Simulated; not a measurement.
The reference is GaS in the beta-GaS type structure (space group P6_3/mmc, No. 194; a = 3.591 Å, c = 15.450 Å; layered, stacked along the Cartesian z axis).

Structures relaxed with DFT with PBE-D3(BJ), PAW potentials and a 420 eV plane-wave cutoff, no SOC, earlier PAW set.

Base:

Simulated powder pattern, Cu Kα, λ = 1.54184 Å (kinematic, ideal powder, no thermal factors, no anomalous dispersion; the 14 strongest lines at most, above 2 %, up to 2θ = 90°):

| 2θ (°) | I/Imax (%) | hkl |
|---|---|---|
| 11.45 | 79 | (002) |
| 23.03 | 67 | (004) |
| 28.71 | 98 | (100) |
| 29.30 | 95 | (101) |
| 33.67 | 46 | (103) |
| 34.84 | 14 | (006) |
| 37.12 | 27 | (104) |
| 41.18 | 64 | (105) |
| 50.72 | 100 | (107) |
| 50.86 | 74 | (110) |
| 56.52 | 30 | (114) |
| 63.13 | 16 | (116) |
| 74.06 | 15 | (1 0 11) |
| 74.67 | 30 | (207) |

One thing is altered: cell and atoms relaxed at a pressure of 3 GPa.

Q: Where do the lines fall after the change?

A: 
Simulated powder pattern, Cu Kα, λ = 1.54184 Å (kinematic, ideal powder, no thermal factors, no anomalous dispersion; the 14 strongest lines at most, above 2 %, up to 2θ = 90°):

| 2θ (°) | I/Imax (%) | hkl |
|---|---|---|
| 11.94 | 55 | (002) |
| 24.02 | 66 | (004) |
| 29.15 | 100 | (100) |
| 29.78 | 100 | (101) |
| 34.45 | 40 | (103) |
| 38.12 | 28 | (104) |
| 42.43 | 84 | (105) |
| 51.69 | 75 | (110) |
| 52.54 | 84 | (107) |
| 57.77 | 31 | (114) |
| 60.80 | 14 | (201) |
| 64.84 | 14 | (116) |
| 69.02 | 19 | (205) |
| 76.81 | 26 | (207) |

The indices refer to the base's conventional cell; one index is shown for lines that coincide.

Load acts through the strain it causes; cell and atoms are relaxed under it. Stability against distortions was not tested.
